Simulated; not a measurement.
Band offsets of CdTe less MgTe at a (111) junction, both in the zinc blende type (MgTe held in this type, which need not be the stable form) on the lattice of MgTe, plain interfaces, from a (MgTe)4/(CdTe)5 superlattice relaxed at PBE. Every level ran on that geometry; hybrids on coarser meshes.

Values marked by level come from PBE (plane waves to 420 eV, PAW); PBE with spin-orbit coupling (plane waves to 420 eV, PAW); HSE06 (plane waves to 420 eV, PAW); HSE06 with spin-orbit coupling (plane waves to 420 eV, PAW). Geometries and values that name no level are of the first. Values not marked SOC have no spin–orbit coupling. PBE's bulk cells ran on a 9×9×3 k-point mesh with a Fermi–Dirac width of 0.01 eV. HSE06 ran on meshes of its own (6×6×2, 6×6×1); its edges and gaps are taken over the mesh and over extra points off it, mostly where PBE has its edges.

| level | valence offset (eV) | conduction offset (eV) | alignment |
|---|---|---|---|
| PBE | +0.66 | -1.08 | type I |
| PBE+SOC | +0.68 | -1.07 | type I |
| HSE06 edges, PBE line-up | ___ | ___ | ___ |
| HSE06 | ___ | ___ | – |
| HSE06+SOC | ___ | ___ | ___ |

What belongs in the gaps?


- HSE06 edges, PBE line-up, valence offset (eV): +0.71
- HSE06 edges, PBE line-up, conduction offset (eV): -1.03
- HSE06 edges, PBE line-up, alignment: type I
- HSE06, valence offset (eV): +0.69
- HSE06, conduction offset (eV): -1.05
- HSE06+SOC, valence offset (eV): +0.72
- HSE06+SOC, conduction offset (eV): -1.04
- HSE06+SOC, alignment: type I

Against the last row, PBE's valence offset differs by -0.06 eV and its conduction offset by -0.04 eV (PBE less that row).
